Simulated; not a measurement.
**A self-consistent single point of MnS (compressed zinc blende with one atom displaced, R3m, 2 atoms in the cell) with the unnamed code**

Level of theory: PBEsol, default PAW files made with PBE (plane waves; the unnamed code).

The input file:

Unnamed-code input:
```yaml
crystal:
  lattice:
    - [0.000000, 2.480885, 2.480885]
    - [2.480885, 0.000000, 2.480885]
    - [2.480885, 2.480885, 0.000000]
  atoms:
    - { symbol: Mn, position_ang: [0.028868, 0.028868, 0.028868], spin: 4.0 }
    - { symbol: S, position_ang: [1.240442, 1.240442, 1.240442] }
basis:
  ecutwfc: 30.9 Ry
kpoints:
  mp_grid: { grid: [9, 9, 9] }
hamiltonian:
  xc: pbesol
  pseudopotentials: { kind: paw }
magnetization:
  spin_polarized: true
scf:
  occupations: { method: gaussian, width: 0.0073 Ry }
output:
  forces: true
  eigenvalues: true
  stress: true
```

The program printed (abridged):

```
WARN dft: RAYON_NUM_THREADS=1 ignored (pool sized by the plan → 1); use --threads N
Pseudopotentials: kind: paw
Pseudopotential: Mn, paw, valence charge 15
Pseudopotential: S, paw, valence charge 6
Crystal: 2 atoms, lattice volume = 30.539 Å³
Basis set: ecut = 420.4159175005146 eV, 609 PW (Γ), exchange–correlation on 48×48×48 points (8 copies of the dense FFT grid, shifted against one another)
Bands: 17, of which v1, the nominal top of the filled ones, is band 11 counted from 1 (10 counted from 0)
Symmetry: 6 space group operations
Space group: R3m (ITA 160), of the structure as read, at distance tolerance 3.1e-5 Å
Magnetic group: BNS 160.65 (UNI 1295), of the structure as read, at distance tolerance 3.1e-5 Å
k-points: 85 of 729 (time reversal used)
PAW frozen core: Mn, regenerated for the run's functional, and the local potential with it
PAW frozen core: S, regenerated for the run's functional, and the local potential with it
Initial density: superposition of atomic densities (chi_scale 0.1, normalization cell, long waves kept (reshape's long-wave potential 0.00 eV rms))
Starting moments: Σ|m| = 4 μB on 1 of 2 sites
Initial wavefunctions: pseudopotential atomic-orbital guess
Eigensolver: davidson
Functional: x = pbesol(κ = 0.804, μ = 0.12345679012345678), c = pbesol(β = 0.046)
SCF iter   1: F=—  HF=-4752.800256 eV  |F-HF|=—  |Δ(HF+E_count)|=         —  Δρ=7.25e-2 (↑3.91e-2 ↓7.25e-2)  dr2=8.47e-1  dr2_m=7.57e-1  M=3.018 μB ∫|m|=3.078 μB  β_m=0.30  ethr=3.10e-3  ⟨swp⟩=5.1  Hψ=14523  notcnv=0
Mixer restart at iter 1: flushing history
all-band conjugate gradients solve this SCF's bands
preconditioner: auto → Kerker (q_TF=auto, 2.563 Å⁻¹)
spin=Collinear: Kerker preconditioning applied to the charge; magnetization (m = ρ↑ − ρ↓) channel mixes plain (no charge-response kernel on spin).
SCF iter   2: F=—  HF=-4753.374744 eV  |F-HF|=—  |Δ(HF+E_count)|=   5.74e-1  Δρ=6.42e-2 (↑4.23e-2 ↓6.42e-2)  dr2=5.27e-1  dr2_m=7.22e-1  M=2.804 μB ∫|m|=2.876 μB  β_m=0.42  ethr=3.10e-3  ⟨swp⟩=2.0  Hψ=5035  notcnv=0  defer=271
SCF iter   3: F=—  HF=-4754.161400 eV  |F-HF|=—  |Δ(HF+E_count)|=   7.87e-1  Δρ=6.02e-2 (↑4.20e-2 ↓6.02e-2)  dr2=2.62e-1  dr2_m=7.11e-1  M=1.921 μB ∫|m|=2.057 μB  β_m=0.34  ethr=2.51e-3  ⟨swp⟩=2.3  Hψ=4192  notcnv=0  defer=271
SCF iter   4: F=—  HF=-4754.399009 eV  |F-HF|=—  |Δ(HF+E_count)|=         —  Δρ=7.54e-2 (↑7.54e-2 ↓6.05e-2)  dr2=7.01e-2  dr2_m=1.26e0  M=0.927 μB ∫|m|=1.065 μB  β_m=0.82  ethr=1.25e-3  ⟨swp⟩=3.2  Hψ=6374  notcnv=0  defer=271
Mixer restart at iter 4: flushing history
SCF iter   5: F=—  HF=-4754.365052 eV  |F-HF|=—  |Δ(HF+E_count)|=   3.40e-2  Δρ=4.70e-2 (↑3.08e-2 ↓4.70e-2)  dr2=9.19e-2  dr2_m=4.16e-1  M=0.556 μB ∫|m|=0.642 μB  β_m=0.91  ethr=3.34e-4  ⟨swp⟩=2.4  Hψ=5967  notcnv=0  defer=276
SCF iter   6: F=—  HF=-4754.554748 eV  |F-HF|=—  |Δ(HF+E_count)|=   1.90e-1  Δρ=3.04e-2 (↑3.04e-2 ↓3.00e-2)  dr2=7.51e-1  dr2_m=3.48e-4  M=0.299 μB ∫|m|=0.322 μB  β_m=0.68  ethr=3.34e-4  ⟨swp⟩=3.0  Hψ=7016  notcnv=0  defer=267
SCF iter   7: F=—  HF=-4754.326738 eV  |F-HF|=—  |Δ(HF+E_count)|=   2.28e-1  Δρ=4.32e-3 (↑4.32e-3 ↓3.85e-3)  dr2=1.33e-4  dr2_m=4.57e-3  M=0.243 μB ∫|m|=0.263 μB  β_m=0.80  ethr=3.34e-4  ⟨swp⟩=2.9  Hψ=6645  notcnv=0  defer=323
SCF iter   8: F=—  HF=-4754.326851 eV  |F-HF|=—  |Δ(HF+E_count)|=   1.12e-4  Δρ=5.55e-4 (↑5.55e-4 ↓3.84e-4)  dr2=8.20e-5  dr2_m=4.15e-5  M=0.280 μB ∫|m|=0.302 μB  β_m=0.90  ethr=6.34e-7  ⟨swp⟩=2.1  Hψ=5105  notcnv=0  defer=319
SCF iter   9: F=—  HF=-4754.326897 eV  |F-HF|=—  |Δ(HF+E_count)|=   4.61e-5  Δρ=1.39e-4 (↑1.35e-4 ↓1.39e-4)  dr2=1.24e-5  dr2_m=3.33e-6  M=0.278 μB ∫|m|=0.298 μB  β_m=0.95  ethr=3.91e-7  ⟨swp⟩=2.1  Hψ=3975  notcnv=0  defer=319
SCF iter  10: F=—  HF=-4754.326899 eV  |F-HF|=—  |Δ(HF+E_count)|=   1.66e-6  Δρ=7.53e-5 (↑4.07e-5 ↓7.53e-5)  dr2=1.09e-6  dr2_m=7.07e-7  M=0.277 μB ∫|m|=0.297 μB  β_m=0.98  ethr=5.90e-8  ⟨swp⟩=2.2  Hψ=3801  notcnv=0  defer=319
SCF iter  11: F=—  HF=-4754.326899 eV  |F-HF|=—  |Δ(HF+E_count)|=   2.30e-7  Δρ=1.34e-5 (↑1.34e-5 ↓1.13e-5)  dr2=2.06e-7  dr2_m=5.96e-10  M=0.277 μB ∫|m|=0.297 μB  β_m=0.99  ethr=5.21e-9  ⟨swp⟩=2.3  Hψ=3876  notcnv=0  defer=319
SCF iter  12: F=—  HF=-4754.326899 eV  |F-HF|=—  |Δ(HF+E_count)|=   7.71e-8  Δρ=9.48e-6 (↑9.48e-6 ↓8.50e-6)  dr2=9.97e-8  dr2_m=1.64e-10  M=0.277 μB ∫|m|=0.297 μB  β_m=0.99  ethr=9.80e-10  ⟨swp⟩=1.3  Hψ=2954  notcnv=0  defer=319
SCF iter  13: F=—  HF=-4754.326899 eV  |F-HF|=—  |Δ(HF+E_count)|=   1.25e-8  Δρ=5.48e-6 (↑3.68e-6 ↓5.48e-6)  dr2=2.44e-8  dr2_m=2.64e-10  M=0.277 μB ∫|m|=0.297 μB  β_m=1.00  ethr=4.75e-10  ⟨swp⟩=7.2  Hψ=14405  notcnv=0
SCF iter  14: F=-4754.326899 eV  HF=-4754.326899 eV  |F-HF|=3.23e-9  |Δ(HF+E_count)|=   2.70e-9  Δρ=2.07e-6 (↑1.38e-6 ↓2.07e-6)  dr2=3.48e-9  dr2_m=3.96e-11  M=0.277 μB ∫|m|=0.297 μB  ethr=1.16e-10  ⟨swp⟩=3.0  Hψ=6616  notcnv=0
SCF 1 converged in 14 iterations: F = -4754.326899 eV  dr2 = 3.48e-9
WARN: the starting moments were not kept: the SCF closed with an absolute magnetisation of 2.9e-1 μB, where they sum to 4 μB in size (1 site) …
SCF converged after 14 iterations
Magnetization: 0.2771 μB (10.6385 up, 10.3615 down)
Absolute magnetization: 0.2973 μB (∫|ρ↑−ρ↓|, with the PAW one-centre terms)
Spin contamination: 0.0034 ħ² per cell (⟨S²⟩ above its minimum at these occupations)
Per-site moments (μB) at R_I (Å): [(0.23684376511148372, 0.8656344366159002), (-0.004210084222285748, 0.8656344366159002)]
Free energy (F): -4754.326899 eV
Harris-Foulkes:  -4754.326899 eV  (|F-HF|=3.23e-9)
Internal energy: -4754.313968 eV  (E = F + TS)
E sigma→0 (E₀):  -4754.320433 eV
Entropy (-TS):   -0.012931 eV (-6.466 meV/atom)
Fermi energy:    11.467649 eV
--- Per-component energies (eV) ---
  E_band       = -263.907809
  E_kinetic    = 420.222400
  E_local      = -2452.178909  (includes V_loc(G=0)·N_el)
  E_nonlocal   = 270.780561
  E_hartree    = 1018.208626
  E_xc         = -210.940268
  E_vxc        = -235.133934  (∫ρ·V_xc dr)
  E_paw        = -1855.009246  (= ΣΔE_a)
  E_vpaw       = -304.018565  (= ΣTr[D̂ρ^β])
  E_aug_tail   = -0.000008  (compensation charges beyond the density's cutoff)
  E_ewald      = -1945.628724
  E_core_change = 0.231600  (= ΣΔE_core)
  E_smearing   = -0.012931  (= −TS)
  E_closure    = -0.000000  (closes the sum)
  Σ components = -4754.326899   (vs F -4754.326899, Δ=0.00e0)
--- Forces (eV/Å), atoms counted from 1 ---
  atom   1  Mn    -0.42637975    -0.42637975    -0.42637975
  atom   2  S      0.42638238     0.42638238     0.42638238
  max |Σ_I F_I| component: 2.63e-6 eV/Å
--- Stress (GPa, compression-positive) ---
       -3.986272       2.259442       2.259442
        2.259442      -3.986272       2.259442
        2.259442       2.259442      -3.986272
  P = ⅓ Tr σ = -3.9863 GPa (-39.863 kbar)
  The stress holds the Pulay correction. Without it, at fixed plane waves, as pw.x and ABINIT print it: P = -4.0066 GPa
--- Band table (eV; the first three rows and the last of 170) ---
  k-point 0 ↑: bands = ["-67.2872", "-36.2373", "-36.2056", "-36.2056", "-3.7754", "6.6471", "6.8084", "6.8084", "10.5667", "10.5667", "14.9253", "14.9844", "14.9844", "15.3658", "19.1427", "19.2003", "19.2003"]
  k-point 1 ↑: bands = ["-67.2870", "-36.2381", "-36.2082", "-36.2060", "-3.6482", "6.5237", "6.7263", "6.8408", "10.5345", "10.5401", "14.1763", "14.8444", "14.9550", "15.8228", "19.1181", "19.4417", "19.4623"]
  k-point 2 ↑: bands = ["-67.2865", "-36.2403", "-36.2145", "-36.2071", "-3.3047", "5.9389", "6.8289", "6.9109", "10.5046", "10.5329", "12.9737", "14.4615", "14.4701", "16.6275", "19.2200", "19.8496", "19.9748"]
  k-point 84 ↓: bands = ["-67.0146", "-36.0202", "-35.9348", "-35.9331", "-2.4148", "4.9849", "7.0369", "7.2837", "10.7160", "10.9707", "11.2016", "12.9899", "13.2396", "17.3566", "19.5527", "20.2695", "22.0390"]
```

The run converged in 14 iterations.

The starting cell comes from a database of computed structures (which also holds hypothetical and non-ambient phases and stackings), without a prior relaxation at this level. Its lattice was rescaled by up to half a per cent. One atom was moved a little off its site on purpose. The moments shrank to a small part of their start, a low-spin state that need not be the lowest. Real MnS is a high-spin antiferromagnet with a clearly larger volume per formula unit, so this cell and its small moment don't describe the known compound. The program warned that a starting moment was not kept. With a pressure of about -4 GPa the cell is larger than the equilibrium volume of this low-spin state at this level; a high-spin state would have another, larger equilibrium volume. The unnamed code's pressure includes its estimate of the finite-basis (Pulay) stress.
